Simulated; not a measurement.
**Effect of non-magnetic on NiBr2**

The parent structure is NiBr$_{2}$ (space group R-3m, No. 166; a = 3.642 Å, c = 18.340 Å (hexagonal axes); ferromagnetic; layered, stacked along the Cartesian z axis).

Now apply this change: the non-magnetic state is imposed and the cell is relaxed again.

Level of theory: r2SCAN+rVV10, PAW, cutoff 500 eV, spin-orbit coupling left out. k-mesh 15×15×15 (Γ-centred); smearing 0.05 eV (Fermi–Dirac), for the changed cell.

The volume per atom drops by 1.677 Å³ to 21.73 Å³ and the c/a ratio drops by 0.113, from 5.036 to 4.923. The space group (of the atoms, moments ignored) remains R-3m (No. 166) and the shortest interatomic distance drops by 0.040 Å, from 2.536 Å to 2.496 Å. The energy increases by 0.40 eV/atom (to 0.01 eV only: unlike meshes or grids) and the band gap becomes zero (base: 1.66 eV).

Final structure:

```xyz
3
Lattice="1.7897 1.0333 5.8739 -1.7897 1.0333 5.8739 0.0000 -2.0666 5.8739" Properties=species:S:1:pos:R:3 pbc="T T T"
Ni     0.0000     0.0000     0.0000
Br     0.0000     0.0000     4.4750
Br     0.0000     0.0000    13.1466
```

The magnetic state is the one reached from the starting moments; the real material's order can differ, and small cells can't hold many antiferromagnetic ones. Whether these cells are dynamically stable was not tested. No Hubbard U is applied, and correlation can decide whether such a compound is a metal. A gap here joins edges of opposite spin (a spin-flip gap). Spin-polarised in the final run: base; the other runs are not.
